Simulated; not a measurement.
Structure of liquid or glassy (it is in mid-quench) Si$_{30}$N$_{40}$ (periodic cell): The frame is taken from the quench, at a set temperature of 2392 K (mean kinetic temperature of the ramp that ends there 2820 K), run with the CHGNet potential and a short-range wall. N atoms were pushed apart under 1.9 Å during the dynamics, to hinder bonds among them. The volume is set by the preparation, not predicted. It is a model cell: composition and starting density were chosen by hand, and all elements were melted together. The stretch lasted under a few ps.

```yaml
crystal:
  lattice:
    - [9.11400, 0.00000, 0.00000]
    - [0.00000, 9.11400, 0.00000]
    - [0.00000, 0.00000, 9.11400]
  atoms:
    - { symbol: Si, position: [0.54096, 0.79585, 0.10312] }
    - { symbol: Si, position: [0.20318, 0.63122, 0.66230] }
    - { symbol: Si, position: [0.70507, 0.36471, 0.76229] }
    - { symbol: Si, position: [0.90499, 0.15992, 0.23703] }
    - { symbol: Si, position: [0.07236, 0.79827, 0.99957] }
    - { symbol: Si, position: [0.67350, 0.69890, 0.42723] }
    - { symbol: Si, position: [0.23219, 0.40974, 0.36016] }
    - { symbol: Si, position: [0.66800, 0.87681, 0.68448] }
    - { symbol: Si, position: [0.26362, 0.57208, 0.09047] }
    - { symbol: Si, position: [0.49712, 0.58834, 0.82603] }
    - { symbol: Si, position: [0.98174, 0.49756, 0.16821] }
    - { symbol: Si, position: [0.39165, 0.30549, 0.05843] }
    - { symbol: Si, position: [0.01025, 0.63327, 0.46859] }
    - { symbol: Si, position: [0.69490, 0.41337, 0.23023] }
    - { symbol: Si, position: [0.42977, 0.86268, 0.67932] }
    - { symbol: Si, position: [0.81363, 0.88986, 0.23267] }
    - { symbol: Si, position: [0.99801, 0.83782, 0.72257] }
    - { symbol: Si, position: [0.55442, 0.10907, 0.14866] }
    - { symbol: Si, position: [0.31895, 0.97224, 0.13393] }
    - { symbol: Si, position: [0.49053, 0.47278, 0.50845] }
    - { symbol: Si, position: [0.88953, 0.13331, 0.62052] }
    - { symbol: Si, position: [0.45543, 0.18324, 0.74897] }
    - { symbol: Si, position: [0.65855, 0.16606, 0.45731] }
    - { symbol: Si, position: [0.80680, 0.63788, 0.95396] }
    - { symbol: Si, position: [0.17232, 0.23131, 0.64601] }
    - { symbol: Si, position: [0.11674, 0.95589, 0.40171] }
    - { symbol: Si, position: [0.12275, 0.12709, 0.95204] }
    - { symbol: Si, position: [0.89768, 0.48738, 0.66961] }
    - { symbol: Si, position: [0.36159, 0.12153, 0.46320] }
    - { symbol: Si, position: [0.85439, 0.94687, 0.96670] }
    - { symbol: N, position: [0.58624, 0.54558, 0.34519] }
    - { symbol: N, position: [0.26827, 0.98649, 0.31763] }
    - { symbol: N, position: [0.13476, 0.96690, 0.03699] }
    - { symbol: N, position: [0.06427, 0.04161, 0.59623] }
    - { symbol: N, position: [0.56097, 0.31679, 0.11824] }
    - { symbol: N, position: [0.11467, 0.74629, 0.82302] }
    - { symbol: N, position: [0.89082, 0.78778, 0.02614] }
    - { symbol: N, position: [0.35027, 0.47558, 0.95042] }
    - { symbol: N, position: [0.09408, 0.64932, 0.13297] }
    - { symbol: N, position: [0.87729, 0.31351, 0.63889] }
    - { symbol: N, position: [0.81432, 0.52458, 0.13083] }
    - { symbol: N, position: [0.00851, 0.29550, 0.11840] }
    - { symbol: N, position: [0.80828, 0.81685, 0.78435] }
    - { symbol: N, position: [0.36710, 0.70912, 0.74781] }
    - { symbol: N, position: [0.08711, 0.50055, 0.65956] }
    - { symbol: N, position: [0.50903, 0.10862, 0.33450] }
    - { symbol: N, position: [0.58384, 0.26699, 0.83668] }
    - { symbol: N, position: [0.59032, 0.51187, 0.67884] }
    - { symbol: N, position: [0.95039, 0.10795, 0.87492] }
    - { symbol: N, position: [0.36912, 0.02089, 0.61286] }
    - { symbol: N, position: [0.25895, 0.20819, 0.83850] }
    - { symbol: N, position: [0.75103, 0.02409, 0.14243] }
    - { symbol: N, position: [0.73250, 0.02704, 0.56746] }
    - { symbol: N, position: [0.49024, 0.95005, 0.02630] }
    - { symbol: N, position: [0.50618, 0.25987, 0.54702] }
    - { symbol: N, position: [0.55809, 0.96616, 0.79208] }
    - { symbol: N, position: [0.83780, 0.60068, 0.51751] }
    - { symbol: N, position: [0.54965, 0.76300, 0.55914] }
    - { symbol: N, position: [0.60129, 0.67490, 0.95343] }
    - { symbol: N, position: [0.36778, 0.73863, 0.15209] }
    - { symbol: N, position: [0.66255, 0.80005, 0.26027] }
    - { symbol: N, position: [0.82037, 0.48536, 0.83262] }
    - { symbol: N, position: [0.07140, 0.51640, 0.35019] }
    - { symbol: N, position: [0.32611, 0.49260, 0.49996] }
    - { symbol: N, position: [0.76716, 0.27732, 0.32872] }
    - { symbol: N, position: [0.12305, 0.76403, 0.53686] }
    - { symbol: N, position: [0.27046, 0.39824, 0.19847] }
    - { symbol: N, position: [0.21021, 0.23888, 0.46880] }
    - { symbol: N, position: [0.96020, 0.00798, 0.31812] }
    - { symbol: N, position: [0.30957, 0.16170, 0.08658] }
```

All values below come from PBE, scalar-relativistic without spin-orbit coupling (plane waves to 420 eV, PAW). Sampling: the zone centre alone; Fermi-Dirac width 0.1 eV; no spin polarisation.

### Question
What static pressure (without the ions' kinetic part) does the frame have on this sampling and cutoff?

### Answer
6.53 GPa

### Question
Predict the force on each atom.

### Answer

```json
[
 {"atom": "Si1", "Fx": "-1.63", "Fy": "-5.62", "Fz": "0.01"},
 {"atom": "Si2", "Fx": "5.38", "Fy": "2.45", "Fz": "1.32"},
 {"atom": "Si3", "Fx": "-2.50", "Fy": "0.56", "Fz": "-1.08"},
 {"atom": "Si4", "Fx": "-0.64", "Fy": "5.95", "Fz": "-3.34"},
 {"atom": "Si5", "Fx": "4.86", "Fy": "-3.79", "Fz": "1.17"},
 {"atom": "Si6", "Fx": "-1.88", "Fy": "-2.59", "Fz": "-0.33"},
 {"atom": "Si7", "Fx": "-2.79", "Fy": "1.20", "Fz": "7.30"},
 {"atom": "Si8", "Fx": "1.61", "Fy": "1.05", "Fz": "-2.90"},
 {"atom": "Si9", "Fx": "3.60", "Fy": "0.71", "Fz": "2.45"},
 {"atom": "Si10", "Fx": "-3.13", "Fy": "-0.95", "Fz": "1.12"},
 {"atom": "Si11", "Fx": "5.50", "Fy": "-3.14", "Fz": "2.51"},
 {"atom": "Si12", "Fx": "-0.97", "Fy": "10.06", "Fz": "-0.53"},
 {"atom": "Si13", "Fx": "0.58", "Fy": "-1.50", "Fz": "-0.46"},
 {"atom": "Si14", "Fx": "-4.46", "Fy": "2.33", "Fz": "-1.17"},
 {"atom": "Si15", "Fx": "-0.08", "Fy": "1.30", "Fz": "-0.20"},
 {"atom": "Si16", "Fx": "3.66", "Fy": "-2.70", "Fz": "3.47"},
 {"atom": "Si17", "Fx": "0.11", "Fy": "2.18", "Fz": "-3.13"},
 {"atom": "Si18", "Fx": "0.92", "Fy": "0.35", "Fz": "-0.47"},
 {"atom": "Si19", "Fx": "-1.85", "Fy": "-1.76", "Fz": "-0.67"},
 {"atom": "Si20", "Fx": "7.78", "Fy": "-1.73", "Fz": "1.21"},
 {"atom": "Si21", "Fx": "1.01", "Fy": "-2.65", "Fz": "2.07"},
 {"atom": "Si22", "Fx": "-0.39", "Fy": "-3.72", "Fz": "-1.78"},
 {"atom": "Si23", "Fx": "-3.97", "Fy": "0.61", "Fz": "-1.97"},
 {"atom": "Si24", "Fx": "-6.08", "Fy": "-3.51", "Fz": "-0.09"},
 {"atom": "Si25", "Fx": "-0.99", "Fy": "-0.85", "Fz": "2.36"},
 {"atom": "Si26", "Fx": "-0.22", "Fy": "-0.26", "Fz": "3.92"},
 {"atom": "Si27", "Fx": "1.16", "Fy": "3.40", "Fz": "1.60"},
 {"atom": "Si28", "Fx": "4.01", "Fy": "3.17", "Fz": "-2.04"},
 {"atom": "Si29", "Fx": "2.26", "Fy": "-0.54", "Fz": "-4.51"},
 {"atom": "Si30", "Fx": "-2.79", "Fy": "8.80", "Fz": "-4.95"},
 {"atom": "N31", "Fx": "1.07", "Fy": "-2.82", "Fz": "1.58"},
 {"atom": "N32", "Fx": "0.41", "Fy": "0.09", "Fz": "1.02"},
 {"atom": "N33", "Fx": "1.38", "Fy": "-2.52", "Fz": "1.63"},
 {"atom": "N34", "Fx": "-1.83", "Fy": "0.00", "Fz": "0.32"},
 {"atom": "N35", "Fx": "3.32", "Fy": "-2.11", "Fz": "1.78"},
 {"atom": "N36", "Fx": "-1.25", "Fy": "0.10", "Fz": "0.93"},
 {"atom": "N37", "Fx": "-0.64", "Fy": "-1.13", "Fz": "4.26"},
 {"atom": "N38", "Fx": "1.68", "Fy": "0.73", "Fz": "-1.34"},
 {"atom": "N39", "Fx": "0.59", "Fy": "0.61", "Fz": "-4.14"},
 {"atom": "N40", "Fx": "-2.99", "Fy": "-3.42", "Fz": "-0.65"},
 {"atom": "N41", "Fx": "-3.38", "Fy": "1.45", "Fz": "-1.12"},
 {"atom": "N42", "Fx": "-1.26", "Fy": "-2.40", "Fz": "1.33"},
 {"atom": "N43", "Fx": "3.70", "Fy": "0.19", "Fz": "-0.21"},
 {"atom": "N44", "Fx": "-2.08", "Fy": "-2.65", "Fz": "0.43"},
 {"atom": "N45", "Fx": "-3.17", "Fy": "-2.49", "Fz": "-0.25"},
 {"atom": "N46", "Fx": "2.48", "Fy": "-0.50", "Fz": "0.02"},
 {"atom": "N47", "Fx": "-0.41", "Fy": "-1.74", "Fz": "2.43"},
 {"atom": "N48", "Fx": "-0.30", "Fy": "-1.57", "Fz": "-0.36"},
 {"atom": "N49", "Fx": "-2.51", "Fy": "-3.22", "Fz": "-0.97"},
 {"atom": "N50", "Fx": "-1.66", "Fy": "1.39", "Fz": "0.90"},
 {"atom": "N51", "Fx": "-0.60", "Fy": "0.04", "Fz": "-4.31"},
 {"atom": "N52", "Fx": "0.54", "Fy": "5.82", "Fz": "-5.08"},
 {"atom": "N53", "Fx": "2.76", "Fy": "2.46", "Fz": "-0.49"},
 {"atom": "N54", "Fx": "-0.62", "Fy": "5.30", "Fz": "3.36"},
 {"atom": "N55", "Fx": "-0.15", "Fy": "0.31", "Fz": "0.71"},
 {"atom": "N56", "Fx": "-2.46", "Fy": "0.29", "Fz": "-0.51"},
 {"atom": "N57", "Fx": "-1.53", "Fy": "2.06", "Fz": "0.53"},
 {"atom": "N58", "Fx": "3.60", "Fy": "2.58", "Fz": "0.04"},
 {"atom": "N59", "Fx": "3.58", "Fy": "0.59", "Fz": "1.61"},
 {"atom": "N60", "Fx": "-1.16", "Fy": "-0.49", "Fz": "-1.15"},
 {"atom": "N61", "Fx": "-0.12", "Fy": "-1.13", "Fz": "1.27"},
 {"atom": "N62", "Fx": "1.99", "Fy": "3.18", "Fz": "3.48"},
 {"atom": "N63", "Fx": "-1.32", "Fy": "-2.44", "Fz": "-1.32"},
 {"atom": "N64", "Fx": "-6.71", "Fy": "3.09", "Fz": "0.81"},
 {"atom": "N65", "Fx": "2.31", "Fy": "-3.78", "Fz": "1.97"},
 {"atom": "N66", "Fx": "-1.70", "Fy": "2.52", "Fz": "-0.48"},
 {"atom": "N67", "Fx": "3.20", "Fy": "1.59", "Fz": "-6.97"},
 {"atom": "N68", "Fx": "0.15", "Fy": "1.00", "Fz": "-1.91"},
 {"atom": "N69", "Fx": "-1.30", "Fy": "-3.12", "Fz": "-0.20"},
 {"atom": "N70", "Fx": "-1.67", "Fy": "-6.72", "Fz": "0.20"}
]
```
(forces in eV/Å)
